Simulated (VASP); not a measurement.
**KBr: stress against strain**

KBr (rock salt, Fm-3m, 37.617 Å³/atom and stress up to 0.05 GPa in the relaxed cell, cube axes along x, y and z) under an equal strain ε along x and y, with z held. PBE in VASP (plane waves, PAW), 480 eV, 8×8×8 Γ-centred mesh, Gaussian smearing 0.05 eV; ions are relaxed, or left where forces stay under 0.02 eV/Å, within the symmetry of each cell. Stress is positive for a compressed cell.

Here s stands for strain and y for stress xx.

| strain (%) | stress xx (GPa) |
|---|---|
| -3.00 | ? |
| -1.50 | 0.65 |
| -1.00 | 0.44 |
| -0.50 | 0.24 |
| 0.00 | 0.05 |
| 0.50 | -0.13 |
| 1.00 | -0.29 |
| 1.50 | -0.44 |

The 7 complete rows are fitted with a straight line, y against s. Means: s 0, y 0.074. About the means, the sum of products is -2.5500 and the sum of squares of s is 7.0000; the slope is their ratio. Least squares gives y = 0.074 - 0.3643·s. Residuals (row less fit): 0.030, 0.002, -0.016, -0.024, -0.022, 0.000, 0.032; standard error 0.025 (degrees of freedom: 5). The slope gives the elastic constants C11 + C12 = 36.4 ± 1.0 GPa (± standard error of the fit, which holds the terms cut off).

Task: Predict the withheld y at s = -3.00 from the fit, and compare with the calculation.

Result: y = 0.074 - 0.3643 × (-3.0) = 1.167 GPa. The calculation gives 1.41 GPa, 0.243 GPa above the prediction (13.1 % of the range of y in the table). The row lies outside the fitted rows, so this is an extrapolation. From the scatter of the fitted rows alone, a prediction at this place has a standard error of 0.040 GPa, so the miss is 6.1 times that.

A polynomial of degree 2 through the 12 other runs of the series gives 1.39 there, so most of the miss is curvature that the fit leaves out. Rows are the converged runs of the series near zero and its far end, less any whose ions stayed unrelaxed beside relaxed ones; series whose fitted rows scatter by over a few per cent of the range, as at a crossing or softening among them, aren't shown in this form. Most that stay on the fit to the last digits aren't either.
